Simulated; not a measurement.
Zinc-blende ZnO (metastable phase) was calculated with B3LYP (VWN-RPA form) (plane waves, PAW).

Run with plane-wave cutoff 460 eV, 8×8×8 k mesh, Fermi–Dirac smearing 0.01 eV, scalar-relativistic PAW data made under PBE.

The volume scan:

```
V (Å³/atom)  E − E_lowest (meV/atom)  P (GPa)
-----------  -----------------------  -------
11.616                         15.53     8.20
11.821                          6.94     5.32
12.228                          0.00     0.29
12.533                          2.60    -2.94
12.839                         10.95    -5.77
```

**Question.** Estimate the bulk modulus from the pressures at 11.821 and 12.533 Å³/atom, and compare it with a fit to all energies.

**Answer.** B = −V dP/dV. Between V = 11.821 and 12.533 Å³/atom, dP/dV = (-2.94 − (5.32))/(12.533 − 11.821) = -11.6 GPa per Å³/atom; at the midpoint 12.177 Å³/atom this gives B ≈ 141 GPa. The third-order Birch–Murnaghan fit gives V0 = 12.254 Å³/atom, B0 = 137 GPa, B′ = 4.4, which lies 3 % below that estimate.

Note: the relaxation could not lower the start's symmetry, so the cell can be a saddle point above a distorted one.

Computed values are for the static lattice.

Cost on a shared machine: very roughly 8 core-minutes.
